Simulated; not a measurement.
```xyz
40
Lattice="4.0246 0.0000 0.0000 0.0000 4.0246 0.0000 0.0000 0.0000 33.5234" Properties=species:S:1:pos:R:3 pbc="T T T"
Sr     0.0000     0.0000     0.0848
O      2.0123     2.0123     0.0514
Hf     2.0123     2.0123     2.1469
O      2.0123     0.0000     2.1526
O      0.0000     2.0123     2.1526
Sr     0.0000     0.0000     4.2682
O      2.0123     2.0123     4.2610
Hf     2.0123     2.0123     6.3646
O      2.0123     0.0000     6.3656
O      0.0000     2.0123     6.3656
Sr     0.0000     0.0000     8.4705
O      2.0123     2.0123     8.4705
Hf     2.0123     2.0123    10.5763
O      2.0123     0.0000    10.5754
O      0.0000     2.0123    10.5754
Sr     0.0000     0.0000    12.6728
O      2.0123     2.0123    12.6799
Hf     2.0123     2.0123    14.7940
O      2.0123     0.0000    14.7883
O      0.0000     2.0123    14.7883
Sr     0.0000     0.0000    16.8561
O      2.0123     2.0123    16.8896
Sc     2.0123     2.0123    18.9700
O      2.0123     0.0000    19.2182
O      0.0000     2.0123    19.2182
La     0.0000     0.0000    20.8465
O      2.0123     2.0123    21.1153
Sc     2.0123     2.0123    23.1550
O      2.0123     0.0000    23.3508
O      0.0000     2.0123    23.3508
La     0.0000     0.0000    25.2322
O      2.0123     2.0123    25.2322
Sc     2.0123     2.0123    27.3094
O      2.0123     0.0000    27.1136
O      0.0000     2.0123    27.1136
La     0.0000     0.0000    29.6179
O      2.0123     2.0123    29.3491
Sc     2.0123     2.0123    31.4943
O      2.0123     0.0000    31.2461
O      0.0000     2.0123    31.2461
```

The numbers are results of PBE (plane waves to 420 eV, PAW), not measurements. No spin–orbit coupling. Its k-point mesh 9×9×1, Fermi–Dirac width 0.05 eV.

**Question.** This cell holds two materials in layers. Name them, and give its gap.

**Answer.** A (001) superlattice of 4 unit cells of SrHfO3 and 4 of LaScO3 (both in the cubic perovskite type), in-plane lattice that of KTaO3; the first cation plane of LaScO3 is replaced by that of SrHfO3, so both interfaces are alike; the cell holds Sr5O24Hf4Sc4La3 (SrHfO3 and LaScO3 held in this type, which need not be the stable form; untilted and non-polar, as the cell's symmetry holds it, where a distortion can lie lower).
The strain of bulk SrHfO3 held on this lattice, in plane and along the normal is -3.03 %, then +1.45 % and the strain of bulk LaScO3 held on this lattice, in plane and along the normal is -1.13 %, then +0.55 %. The superlattice has no PBE gap: with a plane of Sr²⁺ in place of La³⁺, the cell is one electron short of filled oxygen bands, so it is hole-doped and metallic. This comes from the make of the interfaces and doesn't mean that either bulk material is a metal. Band offsets are not given for this cell.
